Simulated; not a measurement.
Subject: the formation energy of Zn3N2 (anti-bixbyite, Ia-3) from the elements. Reaction: 3 Zn (hcp) + N2 (gas) → Zn3N2 (anti-bixbyite). The sign is products less reactants. The value is per atom of the solid.

Zn3N2 (anti-bixbyite, Ia-3), 40 atoms in the cell; this is a cell from a database of computed structures that this text hasn't matched to a measured one, k-point mesh 5×5×5 on the run's own vectors.
```
CELL_PARAMETERS angstrom
     -4.91955     4.91955     4.91955
      4.91955    -4.91955     4.91955
      4.91955     4.91955    -4.91955
ATOMIC_POSITIONS crystal
  Zn 0.27789 0.74964 0.22864
  Zn 0.72211 0.25036 0.77136
  Zn 0.47900 0.75036 0.02825
  Zn 0.52100 0.24964 0.97175
  Zn 0.22211 0.45075 0.47175
  Zn 0.77789 0.54925 0.52825
  Zn 0.02100 0.04925 0.27136
  Zn 0.97900 0.95075 0.72864
  Zn 0.04925 0.27136 0.02100
  Zn 0.95075 0.72864 0.97900
  Zn 0.45075 0.47175 0.22211
  Zn 0.54925 0.52825 0.77789
  Zn 0.75036 0.02825 0.47900
  Zn 0.24964 0.97175 0.52100
  Zn 0.74964 0.22864 0.27789
  Zn 0.25036 0.77136 0.72211
  Zn 0.02825 0.47900 0.75036
  Zn 0.97175 0.52100 0.24964
  Zn 0.22864 0.27789 0.74964
  Zn 0.77136 0.72211 0.25036
  Zn 0.27136 0.02100 0.04925
  Zn 0.72864 0.97900 0.95075
  Zn 0.47175 0.22211 0.45075
  Zn 0.52825 0.77789 0.54925
  N  0.73163 0.75000 0.48163
  N  0.26837 0.25000 0.51837
  N  0.76837 0.25000 0.01837
  N  0.23163 0.75000 0.98163
  N  0.25000 0.01837 0.76837
  N  0.75000 0.98163 0.23163
  N  0.75000 0.48163 0.73163
  N  0.25000 0.51837 0.26837
  N  0.48163 0.73163 0.75000
  N  0.51837 0.26837 0.25000
  N  0.01837 0.76837 0.25000
  N  0.98163 0.23163 0.75000
  N  0.50000 0.00000 0.50000
  N  0.50000 0.50000 0.00000
  N  0.00000 0.50000 0.50000
  N  0.00000 0.00000 0.00000
```

Zn (hcp, P6₃/mmc), 2 atoms in the cell, k-point mesh 30×30×12 on the run's own vectors. Conventional cell: a = b = 2.6474 Å, c = 5.0189 Å, α = β = 90.00°, γ = 120.00°.

An isolated N2 molecule (singlet) in a box of 11 × 11 × 13 Å.

All numbers come from an electronic-structure code, plane waves with PAW, the program's default PAW set, cutoff 420 eV. The structures are at rest with PBE; other levels are single points on them. HSE06 runs on coarser k-point meshes, mended by the PBE difference between the two meshes. Some cells are metallic or hold partly filled levels, where a hybrid on a coarse mesh is less sure. Neutral cells; Fermi-Dirac smearing of at most 0.10 eV in the solids, energies taken to zero width. The lattices are those relaxed with PBE, so at other levels the solids can be strained, which adds to the spread. Larger cells are relaxed from a start prepared with the learned potential CHGNet, on a coarser mesh till forces fall under 0.03 eV/Å, which some starts already meet. A dispersion term (D3(BJ), or D4 for r2SCAN) was computed beside these levels and is taken off wherever the name lacks it. No zero-point or thermal terms. Cells are local rest points, mostly with their start's symmetry.

Levels: PBE, PBE+D3(BJ), LDA, RPBE, HSE06, HSE06+D3(BJ).

**Question.** Do the levels agree on the sign?

**Answer.** uphill: PBE (0.13), PBE+D3(BJ) (0.08), RPBE (0.24), HSE06 (0.07), HSE06+D3(BJ) (0.03); downhill: LDA (-0.10) (values in eV/atom; within 0.02 eV/atom of zero counts as too close to call). The levels shown span 0.34 eV/atom, from LDA (-0.10) to RPBE (0.24). They disagree on the sign.
